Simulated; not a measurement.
**SrO2 (I4/mmm, No. 139; cell taken from a computed entry)**

Computed with PBEsol (plane waves, PAW).

Run with plane-wave cutoff 500 eV, 16×16×16 k mesh, gaussian smearing 0.02 eV, scalar-relativistic PAW data made under PBE.

Cell: relaxed at this level.

```
Property                                          Result
---------------------------  ---------------------------
equilibrium volume per atom                13.61 Å³/atom
lattice constant a                               3.514 Å
lattice parameter c                              6.614 Å
band gap                     2.75 eV (on the SCF k mesh)
```

Note: the relaxation could not lower the start's symmetry, so the cell can be a saddle point above a distorted one.

Spin–orbit coupling is not included.

Static lattice: no zero-point or thermal effects.

The result took roughly 60 core-seconds.

The program is a first-principles code.
